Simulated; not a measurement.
Worked example: self-consistent single point of a (111) slab of TiPbO3 (cut from a parent of space group no. 221; 15 atoms in the cell) in the unnamed code.

Level of theory: PBE-D3BJ, PAW files (plane waves; the unnamed code).

```yaml
crystal:
  lattice:
    - [5.50700, 0.00000, 0.00000]
    - [2.75350, 4.76920, 0.00000]
    - [0.00000, 0.00000, 19.72890]
  atoms:
    - { symbol: Ti, position: [0.63860, 0.30570, 0.35481] }
    - { symbol: Ti, position: [0.30527, 0.97237, 0.47096] }
    - { symbol: Ti, position: [0.97193, 0.63903, 0.58711] }
    - { symbol: Pb, position: [0.97193, 0.63903, 0.41289] }
    - { symbol: Pb, position: [0.63860, 0.30570, 0.52904] }
    - { symbol: Pb, position: [0.30527, 0.97237, 0.64519] }
    - { symbol: O, position: [0.97193, 0.13903, 0.41289] }
    - { symbol: O, position: [0.47193, 0.13903, 0.41289] }
    - { symbol: O, position: [0.47193, 0.63903, 0.41289] }
    - { symbol: O, position: [0.63860, 0.80570, 0.52904] }
    - { symbol: O, position: [0.13860, 0.80570, 0.52904] }
    - { symbol: O, position: [0.13860, 0.30570, 0.52904] }
    - { symbol: O, position: [0.30527, 0.47237, 0.64519] }
    - { symbol: O, position: [0.80527, 0.47237, 0.64519] }
    - { symbol: O, position: [0.80527, 0.97237, 0.64519] }
```

Reference input (self-consistent single point, DFT, PBE, plane waves, PAW files): basis.ecutwfc = 420 eV; kpoints.mp_grid.grid = 4 4 1; hamiltonian.xc = pbe; hamiltonian.pseudopotentials = {kind: paw} (the program's default PAW files); scf.occupations.method = methfessel_paxton; scf.occupations.width = 0.136 eV. This run's input differs from it in these lines:

```diff
@@ -28,2 +28,3 @@
   xc: pbe
+  dispersion: d3bj
   pseudopotentials: { paw: { folder: ./paw }, kind: paw }
```

The program printed (abridged):

```
SCF iter   1: F=—  HF=-48365.573750 eV  |F-HF|=—  |Δ(HF+E_count)|=         —  Δρ=1.28e-1  dr2=1.47e2  ethr=3.10e-3  ⟨swp⟩=5.8  Hψ=1287  notcnv=0
all-band conjugate gradients solve this SCF's bands
preconditioner: auto → Resta (q_TF=auto, 2.172 Å⁻¹)
SCF iter   2: F=—  HF=-48454.746222 eV  |F-HF|=—  |Δ(HF+E_count)|=    8.92e1  S|Δr|=    0.00e0  Δρ=3.53e-1  dr2=3.46e3  ethr=3.10e-3  ⟨swp⟩=9.8  Hψ=1029  notcnv=0  defer=33  recentre
   [... lines left out ...]
SCF iter  21: F=—  HF=-48336.950269 eV  |F-HF|=—  |Δ(HF+E_count)|=   2.80e-4  S|Δr|=    0.00e0  Δρ=1.63e-5  dr2=3.23e-6  ethr=3.00e-8  ⟨swp⟩=2.0  Hψ=419  notcnv=0  defer=24
SCF iter  22: F=—  HF=-48336.950269 eV  |F-HF|=—  |Δ(HF+E_count)|=   3.65e-8  S|Δr|=    0.00e0  Δρ=5.54e-6  dr2=5.45e-7  ethr=2.44e-9  ⟨swp⟩=2.0  Hψ=405  notcnv=0  defer=24
SCF iter  23: F=-48336.950269 eV  HF=-48336.950269 eV  |F-HF|=9.14e-9  |Δ(HF+E_count)|=   7.63e-8  S|Δr|=    0.00e0  Δρ=1.07e-6  dr2=1.59e-8  ethr=7.58e-11  ⟨swp⟩=16.5  Hψ=1925  notcnv=0
SCF 1 converged in 23 iterations: F = -48336.950269 eV  dr2 = 1.59e-8
Stability not checked (fill_not_monotonic)
Free energy (F): -48336.950269 eV
Internal energy: -48336.952173 eV  (E = F + TS)
E sigma→0 (E₀):  -48336.950745 eV
Entropy (-TS):   0.001904 eV (0.127 meV/atom)
Fermi energy:    1.223715 eV
--- Forces (eV/Å), atoms counted from 1 ---
  atom   1  Ti    -0.00000000    -0.00000000     6.19098081
  atom   2  Ti    -0.00000000    -0.00000000     2.99850914
  atom   3  Ti    -0.00000000    -0.00000000     4.79614609
  atom   4  Pb    -0.00000000     0.00000000     1.45848965
   [... lines left out ...]
  atom  15  O      0.00000004    -0.80685787    -1.24144238
--- Stress (GPa, compression-positive) ---
       -0.520056      -0.000000      -0.000000
       -0.000000      -0.520056       0.000000
        0.000000       0.000000      -2.800371
  P = ⅓ Tr σ = -1.2802 GPa (-12.802 kbar)
  The stress holds the Pulay correction. Without it, at fixed plane waves, as pw.x and ABINIT print it: P = -1.4107 GPa
```

The run converged in 23 iterations. Against the reference run the largest force goes from 6.075 to 6.191 eV/Å.

The starting cell comes from a database of computed structures (which also holds hypothetical and non-ambient phases and stackings), without a prior relaxation at this level. The slab is cut from that crystal, and its faces are unrelaxed. Its lattice was rescaled in the plane by a random factor within 2.5 % of one. Spin polarisation is off, so a magnetic state, if there is one, cannot be reached. The two faces of this cut differ, and no dipole correction was used. Forces in this geometry exceed 1 eV/Å.

Keys are those of the unnamed code.
